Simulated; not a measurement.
## Ti, response to strain

Start from Ti in the hcp (Mg type) structure (space group P6_3/mmc, No. 194; relaxed with 0.1 eV smearing).

```
CELL_PARAMETERS angstrom
      2.93978     0.00000     0.00000
     -1.46989     2.54592     0.00000
      0.00000     0.00000     4.65400
ATOMIC_POSITIONS crystal
  Ti 0.66667 0.33333 0.75000
  Ti 0.33333 0.66667 0.25000
```

Cartesian axes are those of the cell as printed.

Strains are applied to the cell and any free atomic positions relax.

Level of theory: PBE (PAW, scalar-relativistic without spin-orbit coupling).

Notes on the quantities. pressure: mean of the normal stresses, compression positive; energy relative to the base: free energy F.

```csv
case,pressure,volume per atom,energy relative to the base
base,0.0 GPa,17.42 Å³,0 meV/atom
uniaxial strain ε_xx = −3.00 %,3.5 GPa,16.89 Å³,+8.4 meV/atom
uniaxial strain ε_xx = −2.50 %,2.9 GPa,16.98 Å³,+5.8 meV/atom
uniaxial strain ε_xx = −1.50 %,1.7 GPa,17.16 Å³,+2.0 meV/atom
uniaxial strain ε_xx = −1.00 %,1.1 GPa,17.24 Å³,+0.9 meV/atom
uniaxial strain ε_xx = −0.50 %,0.6 GPa,17.33 Å³,+0.2 meV/atom
uniaxial strain ε_xx = +0.50 %,-0.5 GPa,17.50 Å³,+0.2 meV/atom
uniaxial strain ε_xx = +1.50 %,-1.6 GPa,17.68 Å³,+1.9 meV/atom
uniaxial strain ε_xx = +2.00 %,-2.1 GPa,17.76 Å³,+3.4 meV/atom
uniaxial strain ε_xx = +3.00 %,-3.1 GPa,17.94 Å³,+7.4 meV/atom
```

No phonon test of stability was made. The final runs are not spin-polarised.
